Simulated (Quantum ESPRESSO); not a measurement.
A self-consistent single point of LiFe₃O₂F₆ (P1, 12 atoms in the cell) with Quantum ESPRESSO.

Level of theory: PBEsol+U, GBRV 1.5 ultrasoft (PBESOL) pseudopotentials (plane waves; Quantum ESPRESSO).

```xyz
12
Lattice="5.2737 0.0000 0.0000 1.0920 5.2442 0.0000 0.1993 1.9560 5.7212" Properties=species:S:1:pos:R:3 pbc="T T T"
Li     6.2935     5.1453     0.0312
Fe     4.4628     2.8233     0.6951
Fe     2.0555     4.2402     4.9929
Fe     4.6840     4.0457     3.5717
O      3.8165     3.4069     5.2837
O      5.6630     5.3147     4.7770
F      0.8198     1.5859     0.8752
F      0.9949     2.8469     4.0260
F      3.9656     2.4611     2.5467
F      2.6955     3.7963     0.3302
F      5.3149     4.4214     1.6785
F      2.9427     4.9287     3.3347
```
Moments meant for the start (each program seeds them in its own way; μB, in the order of the atoms Li Fe Fe Fe O O F F F F F F): 0.0 4.0 4.0 4.0 0.0 0.0 0.0 0.0 0.0 0.0 0.0 0.0.

Reference input (self-consistent single point, DFT, PBEsol+U, plane waves, GBRV 1.5 ultrasoft (PBESOL) pseudopotentials): ecutwfc = 50 Ry; ecutrho = 400 Ry; occupations = smearing; smearing = fermi-dirac; degauss = 0.000734986 Ry; nspin = 2; K_POINTS = automatic 3 3 3 0 0 0; HUBBARD = atomic; U Fe-3d 5.3 eV; conv_thr = 1e-11 Ry; mixing_beta = 0.5. This run's input differs from it in these lines:

```diff
@@ -13,4 +13,4 @@
  ntyp = 4,
- ecutwfc = 50,
- ecutrho = 400,
+ ecutwfc = 20,
+ ecutrho = 160,
  occupations = 'smearing',
```

Log, with long lists cut:

```
     Self-consistent Calculation

     iteration #  1     ecut=    20.00 Ry     beta= 0.50

---- Real-time Memory Report at c_bands before calling an iterative solver
           166 MiB given to the printing process from OS
            94 MiB allocation reported by mallinfo(arena+hblkhd)
------------------

     =================== HUBBARD OCCUPATIONS ===================
     ------------------------ ATOM    2 ------------------------
     Tr[ns(  2)] (up, down, total) =   4.09257  0.33879  4.43136
     Atomic magnetic moment for atom   2 =   3.75378
     SPIN  1
     eigenvalues:
       0.816  0.817  0.818  0.820  0.821
     SPIN  2
   [... lines left out ...]
     atom   2 (R=0.153)  charge= 12.9824  magn=  3.9496
     atom   3 (R=0.153)  charge= 12.9713  magn=  3.9743
     atom   4 (R=0.153)  charge= 12.9701  magn=  3.9641
     atom   5 (R=0.154)  charge=  5.4082  magn=  0.4664
     atom   6 (R=0.154)  charge=  5.4039  magn=  0.4421
     atom   7 (R=0.153)  charge=  6.4474  magn=  0.1515
     atom   8 (R=0.153)  charge=  6.4474  magn=  0.1557
     atom   9 (R=0.153)  charge=  6.4474  magn=  0.1611
     atom  10 (R=0.153)  charge=  6.4465  magn=  0.1502
     atom  11 (R=0.153)  charge=  6.4558  magn=  0.1187
     atom  12 (R=0.153)  charge=  6.4359  magn=  0.1917
     End of self-consistent calculation

     the Fermi energy is     3.8343 ev

!    total energy              =   -1114.35048218 Ry
     estimated scf accuracy    <          4.5E-12 Ry
     smearing contrib. (-TS)   =       0.00000000 Ry
     internal energy E=F+TS    =   -1114.35048218 Ry

     Hubbard energy            =       0.78475823 Ry

     total magnetization       =    15.00 Bohr mag/cell
     absolute magnetization    =    15.01 Bohr mag/cell

     convergence has been achieved in  21 iterations

     Forces acting on atoms (cartesian axes, Ry/au):

     atom    1 type  1   force =     0.00100949    0.00151317    0.00379196
     atom    2 type  2   force =    -0.00554363   -0.01066818   -0.00340040
     atom    3 type  2   force =     0.00009772    0.00064871   -0.00640527
   [... lines left out ...]

     Total force =     0.108553     Total SCF correction =     0.000005

          total   stress  (Ry/bohr**3)                   (kbar)     P=    -3547.20
  -0.02414972  -0.00001439  -0.00007603        -3552.55       -2.12      -11.18
  -0.00001439  -0.02402407  -0.00000352           -2.12    -3534.06       -0.52
  -0.00007603  -0.00000352  -0.02416631          -11.18       -0.52    -3554.99

   JOB DONE.
```

The run converged in 21 iterations. Against the reference run the free energy goes up by 7.01 eV/atom, the pressure goes from -1.76 to -354.7 GPa, the largest force goes from 0.155 to 1.233 eV/Å, the gap on the mesh goes from 2.318 to 1.491 eV and the size of the net moment stays at 1.25 μB/atom.

The starting cell comes from a database of computed structures (which also holds hypothetical and non-ambient phases and stackings), without a prior relaxation at this level. The magnetic order is the one reached from the typed start; others were not searched systematically. With U or open f shells several self-consistent states can exist. The forces above 1 eV/Å come from the lowered cutoff, not from the geometry, whose largest force is 0.155 eV/Å in the reference run. The energy, pressure and gap carry the error of the incomplete plane-wave basis too.

Cost on one core of a shared machine: roughly 90 s.
